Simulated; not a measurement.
Cell and atoms of amorphous Si16Al2O35 on rock-salt TiN (001): The frame is taken from a snapshot of dynamics held at 300 K (mean kinetic temperature of the stretch 324 K), run with the CHGNet potential and a short-range wall. O and N atoms were pushed apart under 1.9 Å during the dynamics, to hinder bonds among them. The film was packed at a set density and make-up, and crystal atoms are held in the hot stages. The stretch lasted under a few ps.

```
CELL_PARAMETERS angstrom
      8.49380     0.00000     0.00000
      0.00000     8.49380     0.00000
      0.00000     0.00000    19.99938
ATOMIC_POSITIONS crystal
  N  0.25099 0.01235 0.00990
  N  0.99869 0.25045 0.00796
  N  0.25468 0.49943 0.00941
  N  0.01469 0.75364 0.01123
  N  0.75130 0.99600 0.01586
  N  0.47665 0.26274 0.01058
  N  0.75420 0.51780 0.00670
  N  0.50957 0.75747 0.01313
  N  0.24709 0.25869 0.11425
  N  0.01231 0.01299 0.11321
  N  0.24289 0.75859 0.11127
  N  0.99717 0.50141 0.11156
  N  0.74952 0.24688 0.11793
  N  0.50361 0.00132 0.11467
  N  0.74755 0.75875 0.12072
  N  0.49792 0.51615 0.11332
  N  0.24696 0.00051 0.22478
  N  0.00683 0.25940 0.22235
  N  0.25158 0.50538 0.22632
  N  0.99621 0.74872 0.22246
  N  0.75950 0.99077 0.22609
  N  0.50204 0.24803 0.22329
  N  0.75091 0.50505 0.22781
  N  0.49630 0.74201 0.22352
  N  0.26832 0.25346 0.32925
  N  0.02311 0.00260 0.32457
  N  0.27080 0.74284 0.32820
  N  0.00451 0.51015 0.33227
  N  0.75428 0.25225 0.32489
  N  0.49925 0.01445 0.37249
  N  0.74754 0.75711 0.32800
  N  0.49672 0.49743 0.32428
  Ti 0.01116 0.00708 0.00862
  Ti 0.26021 0.25865 0.00957
  Ti 0.02222 0.48690 0.00441
  Ti 0.25608 0.76475 0.99331
  Ti 0.51023 0.99906 0.01206
  Ti 0.75092 0.24111 0.01572
  Ti 0.49832 0.52273 0.01307
  Ti 0.76402 0.76459 0.02134
  Ti 0.00665 0.24888 0.11679
  Ti 0.26776 0.00027 0.11573
  Ti 0.00046 0.75473 0.11393
  Ti 0.23638 0.49799 0.11912
  Ti 0.51119 0.26551 0.11521
  Ti 0.76179 0.99893 0.11971
  Ti 0.49187 0.75745 0.11701
  Ti 0.76852 0.51494 0.11396
  Ti 0.01714 0.99923 0.21812
  Ti 0.25701 0.25661 0.21972
  Ti 0.98608 0.51157 0.22599
  Ti 0.25194 0.75151 0.22398
  Ti 0.50495 0.00001 0.22058
  Ti 0.75285 0.24640 0.21842
  Ti 0.49944 0.50654 0.21546
  Ti 0.73825 0.74599 0.22925
  Ti 0.99273 0.24639 0.32139
  Ti 0.25979 0.99921 0.32510
  Ti 0.00703 0.75938 0.32627
  Ti 0.24832 0.48872 0.32698
  Ti 0.50771 0.25014 0.32993
  Ti 0.76996 0.98743 0.32921
  Ti 0.50727 0.75749 0.32644
  Ti 0.74315 0.50451 0.33443
  Si 0.27720 0.24913 0.64380
  Si 0.28388 0.34681 0.50711
  Si 0.07069 0.08829 0.75705
  Si 0.09143 0.86493 0.49196
  Si 0.82516 0.87129 0.68230
  Si 0.76681 0.47130 0.92526
  Si 0.55967 0.19341 0.86113
  Si 0.49449 0.76462 0.72882
  Si 0.55137 0.49690 0.82098
  Si 0.77240 0.93461 0.53358
  Si 0.94693 0.66252 0.58390
  Si 0.63207 0.27085 0.62437
  Si 0.79106 0.28464 0.75971
  Si 0.42567 0.54283 0.61948
  Si 0.31703 0.92543 0.84272
  Si 0.44333 0.03174 0.45346
  Al 0.76677 0.42862 0.52012
  Al 0.99928 0.52805 0.43001
  O  0.60408 0.47397 0.62178
  O  0.45258 0.61360 0.77391
  O  0.16353 0.41149 0.44871
  O  0.59265 0.96257 0.49856
  O  0.67850 0.81913 0.72881
  O  0.43973 0.33585 0.83205
  O  0.20113 0.13434 0.70060
  O  0.10848 0.76214 0.56371
  O  0.15220 0.02597 0.82599
  O  0.62694 0.58065 0.88803
  O  0.95167 0.96027 0.72786
  O  0.39739 0.89420 0.76908
  O  0.02972 0.73798 0.43650
  O  0.80023 0.73612 0.53745
  O  0.95065 0.48824 0.54975
  O  0.30088 0.43405 0.66325
  O  0.70990 0.24467 0.55268
  O  0.37485 0.51327 0.53875
  O  0.40468 0.21663 0.46998
  O  0.91043 0.70079 0.66075
  O  0.94627 0.99480 0.50104
  O  0.19733 0.24462 0.56779
  O  0.76699 0.96388 0.61505
  O  0.69076 0.28491 0.91122
  O  0.78784 0.48030 0.43531
  O  0.46413 0.18622 0.63852
  O  0.45318 0.03854 0.88410
  O  0.28825 0.78008 0.89459
  O  0.97687 0.24400 0.77655
  O  0.26415 0.92877 0.46413
  O  0.68541 0.14960 0.80118
  O  0.77193 0.26005 0.68068
  O  0.43872 0.72427 0.65024
  O  0.72813 0.45723 0.78487
  O  0.95645 0.48649 0.90677
```

Computed with PBE, scalar-relativistic without spin-orbit coupling (plane waves to 420 eV, PAW). Sampling: a 2×2×1 Γ-centred mesh; Fermi-Dirac width 0.1 eV; no spin polarisation.

Problem. What static pressure (without the ions' kinetic part) does the frame have on this sampling and cutoff?

Solution. -1.99 GPa

Problem. Which atoms bear the largest forces, and how large is the r.m.s. force component?

Solution. N6 (3.40 eV/Å along [0.99, -0.10, -0.12]), Si70 (2.86 eV/Å along [0.73, 0.15, -0.67]), Ti34 (2.51 eV/Å along [-0.56, -0.31, 0.77]), Ti56 (2.48 eV/Å along [0.39, 0.21, -0.90]), Ti62 (2.46 eV/Å along [-0.19, 0.77, -0.61]), N31 (2.22 eV/Å along [0.35, -0.37, 0.86]), O111 (2.15 eV/Å along [-0.68, 0.73, 0.02]), Ti33 (2.13 eV/Å along [-0.18, 0.01, 0.98]). The r.m.s. component is 0.82 eV/Å.
